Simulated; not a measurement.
**(Ti,Zr)Si2 alloys, ZrSi2 (C49) type start, 24-atom cells**

Cells and atoms relaxed. Order is of the mixed sites (0 random, negative unlike neighbours favoured); cells of high symmetry are ordered arrangements. Sheared cells and those that changed their type are left out. Enthalpies are against end members in the ZrSi2 (C49) type type. The ZrSi2 (C49) type type need not be the stable form of every end member, so that mixing against the stable forms can cost more.

All values below come from PBE (plane waves to 420 eV, PAW). Spin–orbit coupling is left out; the runs are not spin-polarised.

```json
[
 {"site fractions": "(1) Ti 0.125, Zr 0.875", "space group": "Cm", "order in the first shell": "-0.14", "volume (Å³/atom)": "16.52", "mixing enthalpy (meV a site of the first mixed sublattice)": "28"},
 {"site fractions": "(2) Ti 0.500, Zr 0.500", "space group": "P2_1/m", "order in the first shell": "-0.33", "volume (Å³/atom)": "15.65", "mixing enthalpy (meV a site of the first mixed sublattice)": "___"},
 {"site fractions": "(3) Ti 0.500, Zr 0.500", "space group": "Amm2", "order in the first shell": "+0.33", "volume (Å³/atom)": "15.60", "mixing enthalpy (meV a site of the first mixed sublattice)": "27"},
 {"site fractions": "(4) Ti 0.750, Zr 0.250", "space group": "Cm", "order in the first shell": "-0.11", "volume (Å³/atom)": "15.01", "mixing enthalpy (meV a site of the first mixed sublattice)": "49"},
 {"site fractions": "(5) Ti 0.875, Zr 0.125", "space group": "Cm", "order in the first shell": "-0.14", "volume (Å³/atom)": "14.69", "mixing enthalpy (meV a site of the first mixed sublattice)": "31"}
]
```

### Question
What belongs in the gaps?

### Answer

- (2) Ti 0.500, Zr 0.500, mixing enthalpy (meV a site of the first mixed sublattice): 71
